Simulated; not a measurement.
An H-capped nanowire of cubic (zinc-blende) BN along [111], 38 atoms a period besides the caps, relaxed period 6.369 Å, atoms relaxed at each strain.

```csv
strain,energy (meV a period),axial force (nN)
-0.015,+121.3,-4.09
+0.015,+109.9,+3.65
```

All values below come from PBE (plane waves to 420 eV, PAW). Mesh 1×1×6. No spin polarisation. Periodic along z alone, with about 11 Å of vacuum beside it. An idealised model, cut from the bulk lattice. Only distortions within the start's symmetry and period were free. Buckling under compression is shut out by symmetry and the short period. Energies are free energies at a Fermi–Dirac width of 0.02 eV, from the unstrained cell.

Largest distance between nuclei across the axis 8.1 Å.

Question: Work out the axial stiffness dF/dε in two ways, and what it means for a modulus.

Answer: From the forces: (+3.65 − (-4.09))/0.030 = 258 nN. From the energies: (E₊ + E₋)/(ε² c) = 0.2312 eV/(0.015² × 6.369 Å) = 161.3 eV/Å = 258 nN. The two agree to within 1 %. A modulus needs an area, which is a convention at this size: a disc as wide as the nuclei (8.1 Å) gives 501 GPa, one 2.5 Å wider 292 GPa.
